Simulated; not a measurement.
# Thickness series in ZrN

Start from ZrN in the rock salt structure (space group Fm-3m, No. 225; a = 4.5952 Å). Axes: x, y, z lie along the cube axes.

Free-standing slabs (2 atom(s) a layer) normal to the z axis with 15 Å of vacuum; in-plane cell held at bulk.

Method: plane-wave PAW DFT at the PBE level (unnamed code 420 eV), scalar-relativistic without spin-orbit coupling, earlier PAW set.

Notes on the quantities. excess energy per area of both faces: slab less bulk energy over the cell's area: twice a surface energy; uncertain by up to 0.2 J/m²; layer's space group: with vacuum.

```tsv
change	thickness between the outermost nuclei	excess energy per area of both faces	layer's space group	shortest interatomic distance
base	–	–	–	2.298 Å
1 layer	–	–	P4/mmm (No. 123)	2.298 Å
2 layers	2.36 Å	2.8 J/m²	P4/nmm (No. 129)	___
3 layers	4.75 Å	2.7 J/m²	P4/mmm (No. 123)	2.161 Å
4 layers	6.96 Å	2.8 J/m²	P4/nmm (No. 129)	2.142 Å
5 layers	9.31 Å	2.8 J/m²	P4/mmm (No. 123)	2.179 Å
6 layers	11.59 Å	2.7 J/m²	P4/nmm (No. 129)	2.142 Å
7 layers	13.89 Å	2.8 J/m²	P4/mmm (No. 123)	2.168 Å
```

Question: What belongs in the blanks?

Answer: 
- 2 layers, shortest interatomic distance: 2.241 Å

The excess energy carries the mismatch between the slab's and the bulk's meshes. No phonon test of stability was made. All final runs are without spin polarisation. An odd electron count without spin: ZrN.
